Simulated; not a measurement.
Worked calculations on one periodic cell of amorphous silicon nitride (Si36N48): Si36N48, 84 atoms, volume 940.1 Å³, made by a melt-quench on the CHGNet potential and relaxed with DFT. N atoms were pushed apart under 1.9 Å during the dynamics, to hinder bonds among them. It is a model cell: composition and starting density were chosen by hand, and all elements were melted together. Cycles of charging were run to anneal it. All values below come from PBE, scalar-relativistic without spin-orbit coupling (plane waves to 420 eV, PAW). Sampling: a 2×2×2 Γ-centred mesh; Fermi-Dirac width 0.02 eV; no spin polarisation. Its volume was relaxed, its shape was held as a cube, and it stands at a mean pressure of 0.1 GPa with stress components up to 2.2 GPa; the relaxation ran on the zone centre alone. Its density went from a set 2.98 to 2.97 g/cm³. The cell is small and was quenched far faster than a real film, so it is one sample of the glass.

Question: Count formal charges (Si +4, N -3). What does the count lead one to expect at the Fermi level, and what does the calculation give?

Answer: 36 × (+4) + 48 × (-3) = 0. The charges balance, so the anion-derived valence states can be full and a gap can open. On this mesh the highest filled and lowest empty level lie 3.28 eV apart, the PBE gap of this cell, with a localised state at one edge or both.

Four energies for an added electron at PBE on the zone centre alone (charged cells in a uniform background, spin-polarised): neutral at the neutral geometry -41390.779 eV; charged at the neutral geometry -41380.182 eV; charged and relaxed -41380.824 eV; neutral at the charged geometry -41389.320 eV.

Question: Find the two relaxation energies and their sum, the reorganisation energy.

Answer: On charging: -41380.182 − (-41380.824) = 0.642 eV. On discharging: -41389.320 − (-41390.779) = 1.459 eV. The sum is 2.101 eV. The carrier's level spreads over 4 of the 84 atoms' worth, so it counts as localised, most on one Si atom with neighbours N 1.72 Å, N 1.78 Å, N 1.83 Å, N 1.89 Å (neutral geometry). The values are uncorrected: the image energy of a point charge in this cell, 2.84 × 14.40 / (2 × 9.8) = 2.1 eV before screening, is screened by electrons alone at the fixed geometry and by ions too after relaxing, and the carrier can be spread before it relaxes, so each term can be off by up to that value times 1/ε∞, some tenths of an eV. PBE's self-interaction favours spread-out carriers, so a hybrid can localise more.
